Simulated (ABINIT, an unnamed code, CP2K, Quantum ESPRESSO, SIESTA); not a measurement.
## Cu3N (Pm-3m, 4 atoms in the cell) computed with different codes at matched settings

Self-consistent single point.

```
Cu3N
1.0
    3.74986     0.00000     0.00000
    0.00000     3.74986     0.00000
    0.00000     0.00000     3.74986
Cu N
3 1
Direct
  0.00000   0.00000   0.50000
  0.50000   0.00000   0.00000
  0.00000   0.50000   0.00000
  0.00000   0.00000   0.00000
```

All programs got the same cell, k-point mesh and kind of occupations (in the unnamed code's words: kpoints.mp_grid.grid = 6 6 6; scf.occupations.method = fermi_dirac; scf.occupations.width = 0.01 Ry); potentials, basis and cutoffs are each program's usual ones.

```
code                                                                                                                                model  pressure (GPa)  k-points       cutoff
----------------  -----------------------------------------------------------------------------------------------------------------------  --------------  --------  -----------
unnamed                                                                                                                    PBE, PAW files            7.82        20      default
Quantum ESPRESSO                                                                        PBE, SSSP 1.1.2 efficiency (PBE) pseudopotentials            7.37        20        50 Ry
CP2K                                                              PBE, GPW, DZVP-MOLOPT-SR-GTH basis, GTH-PBE potentials (GTH_POTENTIALS)           11.02       112  grid 600 Ry
ABINIT                                                                                                        PBE, PAW (JTH v2.0 PBE PAW)            7.92        20        60 Ry
SIESTA            GGA PBE, numerical atomic orbitals DZP, PseudoDojo PBE standard norm-conserving potentials (rewritten from UPF to PSML)            9.32       132  grid 300 Ry
```

The spread over the programs that give each value: pressure within 3.65 GPa.

The starting cell comes from a database of computed structures (which also holds hypothetical and non-ambient phases and stackings), without a prior relaxation at this level. Its lattice was rescaled by a random factor within 2.5 % of one. On the unnamed code's run: Spin polarisation is off. In the base run, with a pressure of about 8 GPa the cell is away from its equilibrium volume at this level. The run gives no clean gap (levels at the Fermi energy touch, overlap or are partly filled at this smearing), which alone does not show that the compound is a metal.

Task: Why do the programs differ, and what cannot be compared?

Result: Differences of this kind can come from the potentials, where these differ, and from what each basis and cutoff leave unconverged. The valence holds different numbers of electrons (unnamed code 62, Quantum ESPRESSO 62, CP2K 38, ABINIT 62, SIESTA 62). The zero of total energies and Fermi levels follows the potentials and each program's conventions, so they are not compared here. CP2K and SIESTA use small atom-centred bases, whose incompleteness enters pressures, forces and empty levels differently from a plane-wave cutoff. The unnamed code's pressure is given at a fixed set of plane waves, as the other plane-wave codes print theirs; with its correction for the finite basis it is 8.08 GPa (the shift shows how far the cutoff is from converged). The unnamed code's smearing width was typed in Ry to four decimals, so it matches the others to well under one per cent. The programs reduce the same mesh by symmetry to different extents, which changes the work and not the result. In the pressure, CP2K and SIESTA lie more than 1 GPa above the median of the plane-wave programs.

Left out of this page: GPAW and Elk (not drawn, or without a comparable value); FLEUR (with a known weakness of the program).

Keys are those of the unnamed code.
